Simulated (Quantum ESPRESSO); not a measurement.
Output of a Quantum ESPRESSO run (abridged):

```
     Message from routine setup:
     using ibrav=0 with symmetry is DISCOURAGED, use correct ibrav instead
     G-vector sticks info
     --------------------
     sticks:   dense  smooth     PW     G-vecs:    dense   smooth      PW
     Sum         749     593    185                70993    50735    8517

     bravais-lattice index     =            0
     lattice parameter (alat)  =       6.8889  a.u.
     unit-cell volume          =    1486.6841 (a.u.)^3
     number of atoms/cell      =            4
     number of atomic types    =            2
     number of electrons       =        20.00
     number of Kohn-Sham states=           14
     kinetic-energy cutoff     =      40.0000  Ry
     charge density cutoff     =     200.0000  Ry
     scf convergence threshold =      1.0E-10
     mixing beta               =       0.4000
     number of iterations used =            8  local-TF  mixing
     Exchange-correlation= SLA  PW   PSX  PSC
                           (   1   4  10   8   0   0   0)

     crystal axes: (cart. coord. in units of alat)
               a(1) = (   1.000000   0.000000   0.000000 )
               a(2) = (  -1.000000   1.000000   0.000000 )
               a(3) = (   0.000000   0.000000   4.547525 )

     reciprocal axes: (cart. coord. in units 2 pi/alat)
               b(1) = (  1.000000  1.000000 -0.000000 )
               b(2) = (  0.000000  1.000000  0.000000 )
               b(3) = (  0.000000 -0.000000  0.219900 )

     ./cl_pbesol_v1.4.uspp.F.UPF
     Pseudo is Ultrasoft + core correction, Zval =  7.0
     Using radial grid of  909 points,  6 beta functions with:
     Q(r) pseudized with  8 coefficients,  rinner =    1.300   1.300   1.300
                                                       1.300   1.300

     ./li_pbesol_v1.4.uspp.F.UPF
     Pseudo is Ultrasoft, Zval =  3.0
     Using radial grid of  751 points,  5 beta functions with:
     Q(r) pseudized with 10 coefficients,  rinner =    1.150   1.150   1.150

     atomic species   valence    mass     pseudopotential
     Cl                7.00    35.45000     Cl( 1.00)
     Li                3.00     6.94000     Li( 1.00)

     16 Sym. Ops., with inversion, found ( 8 have fractional translation)

   Cartesian axes

     site n.     atom                  positions (alat units)
         1        Cl     tau(   1) = (  -0.5000000   0.5000000   2.6273144  )
         2        Cl     tau(   2) = (   0.0000000   0.0000000   1.9202106  )
         3        Li     tau(   3) = (   0.0000000   0.0000000   2.6273144  )
         4        Li     tau(   4) = (  -0.5000000   0.5000000   1.9202106  )

     number of k points=     6  Fermi-Dirac smearing, width (Ry)=  0.0037
                       cart. coord. in units 2pi/alat
        k(    1) = (   0.0000000   0.0000000   0.0000000), wk =   0.1250000
        k(    2) = (   0.0000000   0.2500000   0.0000000), wk =   0.5000000
        k(    3) = (   0.0000000  -0.5000000   0.0000000), wk =   0.2500000
        k(    4) = (   0.2500000   0.2500000   0.0000000), wk =   0.5000000
        k(    5) = (   0.2500000   0.5000000   0.0000000), wk =   0.5000000
        k(    6) = (  -0.5000000  -0.5000000   0.0000000), wk =   0.1250000

     Dense  grid:    70993 G-vectors     FFT dimensions: (  32,  48, 144)

     Smooth grid:    50735 G-vectors     FFT dimensions: (  27,  40, 128)

     Initial potential from superposition of free atoms

     starting charge      19.0984, renormalised to      20.0000

     negative rho (up, down):  3.255E-02 0.000E+00

     Self-consistent Calculation

     iteration #  1     ecut=    40.00 Ry     beta= 0.40
     Davidson diagonalization with overlap
     ethr =  1.00E-02,  avg # of iterations =  4.2

     Threshold (ethr) on eigenvalues was too large:
     Diagonalizing with lowered threshold

     Davidson diagonalization with overlap
     ethr =  2.12E-04,  avg # of iterations =  5.8

     negative rho (up, down):  3.087E-02 0.000E+00

     total energy              =     -95.67087578 Ry
     estimated scf accuracy    <       0.04878336 Ry

     iteration #  2     ecut=    40.00 Ry     beta= 0.40
     Davidson diagonalization with overlap
     ethr =  2.44E-04,  avg # of iterations =  1.2

     negative rho (up, down):  2.771E-02 0.000E+00

     total energy              =     -95.65534194 Ry
     estimated scf accuracy    <       0.02835466 Ry

     iteration #  3     ecut=    40.00 Ry     beta= 0.40
     Davidson diagonalization with overlap
     ethr =  1.42E-04,  avg # of iterations =  4.7

     negative rho (up, down):  2.976E-02 0.000E+00

     total energy              =     -95.65845717 Ry
     estimated scf accuracy    <       0.00311558 Ry

   [... 11 blocks of this kind left out ...]

     iteration # 15     ecut=    40.00 Ry     beta= 0.40
     Davidson diagonalization with overlap
     ethr =  2.23E-12,  avg # of iterations =  5.3

     negative rho (up, down):  2.990E-02 0.000E+00

     total energy              =     -95.65848930 Ry
     estimated scf accuracy    <          2.1E-10 Ry

     iteration # 16     ecut=    40.00 Ry     beta= 0.40
     Davidson diagonalization with overlap
     ethr =  1.03E-12,  avg # of iterations =  2.0

     negative rho (up, down):  2.990E-02 0.000E+00

     End of self-consistent calculation

          k = 0.0000 0.0000 0.0000 (  6303 PWs)   bands (ev):

   -47.1893 -47.1876 -17.0164 -16.6059  -5.9480  -4.7563  -4.7563  -4.5009
    -4.2020  -4.2020   1.3155   1.8776   2.6718   3.7173

          k = 0.0000 0.2500 0.0000 (  6346 PWs)   bands (ev):

   -47.1886 -47.1874 -16.8706 -16.5700  -5.8375  -5.7140  -4.9323  -4.5355
    -4.3123  -4.1217   2.1850   2.1893   3.3842   3.9774

   [... 4 blocks of this kind left out ...]

     the Fermi energy is    -1.2177 ev

!    total energy              =     -95.65848930 Ry
     estimated scf accuracy    <          1.9E-11 Ry
     smearing contrib. (-TS)   =       0.00000000 Ry
     internal energy E=F+TS    =     -95.65848930 Ry

     The total energy is F=E-TS. E is the sum of the following terms:
     one-electron contribution =    -305.87380234 Ry
     hartree contribution      =     153.45860366 Ry
     xc contribution           =     -25.39345187 Ry
     ewald contribution        =      82.15016125 Ry

     convergence has been achieved in  16 iterations

     negative rho (up, down):  2.990E-02 0.000E+00

     Forces acting on atoms (cartesian axes, Ry/au):

     atom    1 type  1   force =     0.00000000    0.00000000    0.00586975
     atom    2 type  1   force =     0.00000000    0.00000000   -0.00586975
     atom    3 type  2   force =     0.00000000    0.00000000   -0.01446841
     atom    4 type  2   force =     0.00000000    0.00000000    0.01446841

     Total force =     0.022081     Total SCF correction =     0.000014

     negative rho (up, down):  2.990E-02 0.000E+00
          total   stress  (Ry/bohr**3)                   (kbar)     P=      -10.07
  -0.00008861   0.00000000   0.00000000          -13.04        0.00        0.00
   0.00000000  -0.00008861   0.00000000            0.00      -13.04        0.00
   0.00000000   0.00000000  -0.00002804            0.00        0.00       -4.13

   JOB DONE.
```

Problem. What input produced this log?

Solution. Other spellings and defaults could give the same log, and not every line can be read from it. The input that was run (DFT, PBEsol, plane waves, GBRV 1.5 ultrasoft (PBESOL) pseudopotentials):

```fortran
&CONTROL
 calculation = 'scf',
 prefix = 'scf',
 outdir = './tmp/',
 pseudo_dir = './',
 tprnfor = .true.,
 tstress = .true.,
/
&SYSTEM
 ibrav = 0,
 celldm(1) = 6.8888680859,
 nat = 4,
 ntyp = 2,
 ecutwfc = 40,
 ecutrho = 200,
 occupations = 'smearing',
 smearing = 'fd',
 degauss = 0.0036749,
/
&ELECTRONS
 conv_thr = 1.0d-10,
 mixing_beta = 0.4,
 mixing_mode = 'local-TF',
/
ATOMIC_SPECIES
Cl    35.4500  cl_pbesol_v1.4.uspp.F.UPF
Li     6.9400  li_pbesol_v1.4.uspp.F.UPF
ATOMIC_POSITIONS {angstrom}
Cl   -1.8227160000    1.8227160000    9.5776958200
Cl    0.0000000000    0.0000000000    6.9999971800
Li    0.0000000000    0.0000000000    9.5776958200
Li   -1.8227160000    1.8227160000    6.9999971800
K_POINTS {automatic}
4 4 1  0 0 0
CELL_PARAMETERS {alat}
   1.0000000000     0.0000000000     0.0000000000
  -1.0000000000     1.0000000000     0.0000000000
   0.0000000000     0.0000000000     4.5475249573
```

The starting cell has typed, rounded lattice constants, without a prior relaxation at this level. The slab, two atomic layers of rock-salt LiCl with (001) faces, is cut from that crystal, and its faces are unrelaxed. Its lattice was rescaled by up to half a per cent. Spin polarisation is off, as suits a closed-shell ionic insulator; a gap of a slab can lie between surface states.
